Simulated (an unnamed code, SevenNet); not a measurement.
## Ladder of methods for the lattice parameter a of C11b WSi2

Reference value: 3.214 Å (measured, temperature not stated, not corrected to a static lattice; as tabulated in Pavlosiuk et al. (2022), arXiv:2202.05362).

```json
[
 {"level (code)": "SevenNet-0 (SevenNet)", "value (Å)": "3.227", "difference (%)": "+0.40"},
 {"level (code)": "LDA (unnamed code)", "value (Å)": "3.185", "difference (%)": "-0.90"},
 {"level (code)": "PBE (unnamed code)", "value (Å)": "3.229", "difference (%)": "+0.47"},
 {"level (code)": "PBEsol-D3(BJ) (unnamed code)", "value (Å)": "3.170", "difference (%)": "-1.37"},
 {"level (code)": "PBE0 (unnamed code)", "value (Å)": "3.206", "difference (%)": "-0.25"}
]
```

The reference's temperature isn't stated, so close values are not ranked against it. Off by more than 1.25 % (a bound picked here): PBEsol-D3(BJ) (-1.37 %).

The measured value isn't corrected to a static lattice, so vibrations enter the comparison. A static lattice is as a rule a little smaller than the measured one.  Density-functional levels without +SOC have no spin–orbit coupling. PBE0: the run has no spin polarisation, so it can have missed a magnetic state. Cutoffs and k meshes differ between the levels. The unnamed code's density-functional and Hartree–Fock values are scalar-relativistic unless marked +SOC, with PAW data made under PBE.

Machine-learned potentials (SevenNet-0) are trained on DFT data, which may include these solids.

Differences are worked out from the printed values.

The unnamed code is a first-principles code.
